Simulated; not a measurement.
# Stacking variants in As

Consider As in the A7 type structure (space group R-3m, No. 166; a = 3.783 Å, c = 10.109 Å (hexagonal axes); layered).

Each stacking is fully relaxed; a/√3 is a third of the long diagonal of a hexagonal layer's cell, and shifts in brackets are in units of the in-plane vectors.

Level of theory: plane-wave PAW DFT at the PBE-D3(BJ) level (unnamed code 420 eV), scalar-relativistic without spin-orbit coupling.

Notes on the quantities. energy relative to the base: σ→0; to 0.01 eV only: unlike meshes or grids.

```csv
case,energy relative to the base,volume per atom,band gap
base,0.00 eV/atom,20.89 Å³,zero
"two layers a cell, second turned by 180° and not shifted, start P6_3mc",+0.05 eV/atom,22.72 Å³,zero
"two layers a cell, second shifted by a/√3 one way, start P-3m1",+0.08 eV/atom,24.38 Å³,zero
"one layer a cell, next layer not shifted, start P-3m1",+0.07 eV/atom,23.26 Å³,zero
"two layers a cell, second turned by 180° and shifted by a/√3 the other way, start P6_3/mmc",+0.14 eV/atom,28.73 Å³,0.44 eV
"one layer a cell, next layer shifted by a/√3 one way, start R-3m",+0.14 eV/atom,28.38 Å³,0.37 eV
```

No phonon test of stability was made.
